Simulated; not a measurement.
Structure of amorphous Si48O94 (periodic cell):

```
CELL_PARAMETERS angstrom
     12.78846    -0.00082     0.07895
     -0.00082    13.28423    -0.24403
      0.07895    -0.24403    13.09046
ATOMIC_POSITIONS crystal
  Si 0.69851 0.67602 0.45416
  Si 0.31713 0.43707 0.48990
  Si 0.36235 0.89729 0.47360
  Si 0.59428 0.49007 0.90449
  Si 0.43025 0.06351 0.94124
  Si 0.24180 0.51275 0.09751
  Si 0.70307 0.01737 0.20346
  Si 0.64540 0.24490 0.51805
  Si 0.71588 0.80313 0.89550
  Si 0.94533 0.96589 0.63242
  Si 0.01441 0.81495 0.44557
  Si 0.12171 0.33632 0.97718
  Si 0.63144 0.41855 0.67879
  Si 0.59493 0.87339 0.49763
  Si 0.90658 0.65333 0.57356
  Si 0.18090 0.43088 0.30757
  Si 0.85045 0.32736 0.42989
  Si 0.49650 0.93397 0.29033
  Si 0.66379 0.03141 0.85143
  Si 0.70994 0.04040 0.61015
  Si 0.99833 0.15281 0.37298
  Si 0.08824 0.14075 0.58316
  Si 0.90994 0.33110 0.05841
  Si 0.42927 0.39234 0.02121
  Si 0.51377 0.68961 0.92137
  Si 0.00804 0.99119 0.01106
  Si 0.88510 0.95148 0.34104
  Si 0.93170 0.45820 0.26566
  Si 0.12599 0.83913 0.89999
  Si 0.29879 0.10749 0.52196
  Si 0.94437 0.34770 0.85016
  Si 0.93093 0.79593 0.77350
  Si 0.27294 0.88650 0.26081
  Si 0.31453 0.25524 0.87702
  Si 0.85060 0.16051 0.93788
  Si 0.49945 0.58069 0.56763
  Si 0.68224 0.64746 0.03841
  Si 0.32429 0.25989 0.35281
  Si 0.37352 0.19247 0.13829
  Si 0.25358 0.28251 0.65110
  Si 0.53565 0.14968 0.32576
  Si 0.87535 0.43232 0.63389
  Si 0.15251 0.08560 0.19049
  Si 0.15831 0.73777 0.11266
  Si 0.35677 0.84733 0.86202
  Si 0.94546 0.82775 0.15934
  Si 0.43912 0.78922 0.64512
  Si 0.80735 0.65017 0.23376
  O  0.40314 0.30545 0.10519
  O  0.20249 0.62628 0.08342
  O  0.24009 0.49176 0.21909
  O  0.72505 0.60992 0.14592
  O  0.40067 0.52702 0.50868
  O  0.69463 0.55439 0.95031
  O  0.55041 0.42532 0.00217
  O  0.63061 0.13359 0.24820
  O  0.62216 0.41574 0.80458
  O  0.54968 0.83261 0.60320
  O  0.74953 0.44825 0.64682
  O  0.23421 0.83582 0.83186
  O  0.26972 0.38906 0.59405
  O  0.08794 0.95551 0.91800
  O  0.03197 0.77329 0.84695
  O  0.59763 0.31564 0.61303
  O  0.93302 0.71509 0.67931
  O  0.72554 0.30476 0.44436
  O  0.92286 0.06589 0.96506
  O  0.03259 0.29027 0.05275
  O  0.05899 0.19035 0.47565
  O  0.55614 0.67730 0.03913
  O  0.67291 0.79611 0.44186
  O  0.74206 0.64200 0.34124
  O  0.16610 0.80018 0.00936
  O  0.28214 0.29691 0.76892
  O  0.18633 0.06364 0.55656
  O  0.01051 0.88935 0.55945
  O  0.07131 0.35733 0.86586
  O  0.41796 0.84886 0.75221
  O  0.55224 0.20384 0.43837
  O  0.37638 0.01062 0.52166
  O  0.44854 0.66832 0.64484
  O  0.36264 0.14188 0.87473
  O  0.08171 0.05277 0.09367
  O  0.89374 0.40077 0.95693
  O  0.93636 0.91475 0.74487
  O  0.36117 0.49201 0.05539
  O  0.58551 0.62179 0.48473
  O  0.60576 0.92341 0.23495
  O  0.94827 0.04553 0.39740
  O  0.39894 0.34002 0.91228
  O  0.84458 0.76128 0.19717
  O  0.48713 0.87720 0.41479
  O  0.90635 0.22937 0.84982
  O  0.60442 0.75129 0.85709
  O  0.91773 0.39917 0.74438
  O  0.66160 0.02885 0.72572
  O  0.55155 0.50395 0.64381
  O  0.29193 0.15808 0.40914
  O  0.89845 0.34412 0.54505
  O  0.46949 0.04628 0.33658
  O  0.95735 0.92389 0.23819
  O  0.90835 0.23887 0.36012
  O  0.13433 0.23863 0.64837
  O  0.21655 0.25539 0.95840
  O  0.74135 0.75103 0.00449
  O  0.16413 0.43948 0.03209
  O  0.42166 0.21344 0.26665
  O  0.86213 0.42978 0.36564
  O  0.81690 0.77587 0.82546
  O  0.97825 0.69522 0.48337
  O  0.33546 0.19768 0.60083
  O  0.03811 0.74246 0.15288
  O  0.77180 0.99645 0.31166
  O  0.50539 0.57378 0.87228
  O  0.35003 0.81644 0.56079
  O  0.70753 0.15630 0.57447
  O  0.54777 0.05999 0.89631
  O  0.07916 0.14567 0.27481
  O  0.23089 0.78624 0.20315
  O  0.27803 0.88048 0.38585
  O  0.88663 0.85446 0.41111
  O  0.92971 0.53479 0.59746
  O  0.83345 0.23310 0.04191
  O  0.82432 0.99122 0.60031
  O  0.42921 0.10701 0.06342
  O  0.90852 0.57491 0.24010
  O  0.74066 0.12087 0.89180
  O  0.20918 0.98671 0.23456
  O  0.21952 0.47409 0.41991
  O  0.94948 0.88811 0.05035
  O  0.40283 0.75001 0.92086
  O  0.69858 0.92453 0.89725
  O  0.63596 0.98527 0.52157
  O  0.25296 0.16002 0.15879
  O  0.39758 0.89191 0.22674
  O  0.37842 0.95119 0.93062
  O  0.22657 0.31312 0.29795
  O  0.37989 0.34540 0.42477
  O  0.00033 0.07904 0.64410
  O  0.05560 0.43662 0.29046
  O  0.89207 0.38983 0.16696
  O  0.78018 0.65958 0.54552
```

Methods: PBE, scalar-relativistic without spin-orbit coupling; r2SCAN, scalar-relativistic without spin-orbit coupling. Neutral PBE cell, which sets geometry, pressure and energy: sampling: a 2×2×2 Γ-centred mesh; Fermi-Dirac width 0.02 eV; no spin polarisation. The usual formal charges leave 4 electrons over, so the level spacing at the Fermi energy parts defect or band states and needn't be the band gap.

A CHGNet melt-quench gave the starting glass, which DFT then relaxed. O atoms were pushed apart under 1.9 Å during the dynamics, to hinder bonds among them. The hot cell started wider than the set density and was brought back towards it in steps. It is the lowest in DFT energy of 4 quenches. It is a model cell: composition and starting density were chosen by hand, and all elements were melted together. No dispersion term was used. A short ab initio anneal came between quench and relaxation. Its density started from a set value of 2.22 and ended at 2.13 g/cm³. Cooling (nominally 590 K/ps over its main leg) ran many orders faster than in experiment, which tends to leave more defects and strain. One small periodic cell is one sample of the glass; other quenches scatter about these values. Volume and shape were free in the relaxation.

Task: Give the pressure, the energy against reference phases and the spacing of the highest filled and lowest empty levels.

Result: 
| Quantity | Result |
|---|---|
| Pressure on a 2×2×2 Γ-centred mesh | 0.03 GPa |
| Largest force and stress component on that mesh (the relaxation ran on the zone centre alone) | 0.04 eV/Å and 0.0 GPa |
| Energy relative to alpha cristobalite + silicon (lowest mix at this level among the phases computed, not always the ambient ones) | 112 meV/atom |
| Level spacing at the Fermi energy on a 2×2×2 Γ-centred mesh (PBE) | 1.36 eV |
| Level spacing at the Fermi energy at the zone centre (PBE) | 1.40 eV |
| Level spacing at the Fermi energy at the zone centre (r2SCAN) | 1.79 eV |

Task: At PBE and the zone centre, how localised are the states just below and above the Fermi level (participation number: the atoms over which a state spreads)?

Result: The highest filled state is spread over 2.6 atoms' worth, largest on Si11, with weights by element (charge in smoothed Voronoi cells) Si 0.65, O 0.35. The lowest empty state is spread over 44.2 atoms' worth, largest on O107, with weights by element (charge in smoothed Voronoi cells) O 0.65, Si 0.35.

At PBE the levels at the filled edge of the gap are localised (band-tail or defect states).

Cut-offs for bonds: Si-Si 2.60 Å, Si-O 2.00 Å, O-O 1.58 Å. Two cations that share two anions don't count as bonded, nor two that share one unless they lie closer than Si-Si 2.38 Å.

Added carriers, by PBE, scalar-relativistic without spin-orbit coupling on the zone centre alone. Charged cells keep the cell fixed and stand in a uniform background, with no image correction, at a width of 0.01 eV; where the count is odd the moment is locked at 1 μB, unless the neutral cell bore moments. Each starts from the undistorted neutral geometry alone. PBE's self-interaction favours spread-out carriers, so it can miss traps that a hybrid finds.

Task: What happens at PBE when the cell takes an extra electron and the atoms relax?

Result: Relaxation lowers the charged cell by 1.38 eV. The largest moves are O107 0.81 Å, O125 0.53 Å, O82 0.49 Å, Si5 0.44 Å. Bonds broken: Si39-O107. This leaves Si39 short of a bond and the likely site of the trapped electron. The highest filled level spreads over 2.6 atoms' worth, most on Si11 (weight 0.60), but the neutral cell's highest filled level already sat there, so it doesn't show where the added electron went. Made neutral again at that geometry, the cell lies +1.20 eV from the neutral start (a closed shell was imposed there, with levels 0.04 eV apart, so this is an upper bound).

Task: What happens at PBE when the cell takes a hole and the atoms relax?

Result: Relaxation lowers the charged cell by 0.93 eV. The largest moves are Si11 0.34 Å, O101 0.18 Å, O113 0.14 Å, Si10 0.10 Å. The level that was emptied spreads over 3.0 atoms' worth, most on Si11 (weight 0.56): a localised (trapped) carrier, which neighbours of that atom can share. No bond crosses its cut-off with a change of over 0.15 Å. Made neutral again at that geometry, the cell lies +0.82 eV from the neutral start (a closed shell was imposed there, with levels 0.39 eV apart, so this is an upper bound).

A PBE run started with 1 μB on atoms that lack a bond or may hold spare charge lost its moments; other starts weren't tried.
